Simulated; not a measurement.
C (I4_1/amd), the program with PBE, rigid bands: Condition of this run: biaxial stress in (001) of 11 GPa (compression positive) (the target of the relaxation). band gap 4.04 eV, N_c = 3.77e19 cm⁻³ and N_v = 2.07e19 cm⁻³ at 300 K, conductivity masses along x (a = (0.00, 1.76, 1.78) Å; b = (1.76, 0.00, 1.78) Å; c = (1.76, 1.76, 0.00) Å) of 0.499 mₑ (electrons) and 0.528 mₑ (holes). Take k_BT = 0.02585 eV.

### Question
What thermal injection velocity √(2k_BT/πm) limits a ballistic channel along the direction named?

### Answer
7.62e6 cm/s for electrons and 7.40e6 cm/s for holes, a ratio of √(m_h/m_e) = 1.03, for dilute carriers.

### Question
A film of it is 3 nm thick, with its normal along the direction named. Estimate the confinement energies in an infinite well.

### Answer
ħ²π²/(2m t²) = 0.376 eV·nm²/(m/mₑ × t²) gives 83.7 meV for electrons and 79.1 meV for holes, so the gap would widen to about 4.20 eV. Finite barriers and nonparabolic bands lower this, and with several valleys or bands the heaviest mass along the normal sets the lowest level, not this average.

### Question
What built-in voltage has an abrupt junction with N_A = 1e16 and N_D = 1e18 cm⁻³, all dopants ionised?

### Answer
V_bi = E_g/e − (k_BT/e) ln(N_c N_v/(N_A N_D)) = 4.04 − 0.02585 × 11.26 = 3.75 V. It follows the computed gap one for one.

Rigid, parabolic bands with the computed gap; masses take one relaxation time for all states. Spin-orbit coupling is left out. Geometry: cell and atoms relaxed with PBEsol.
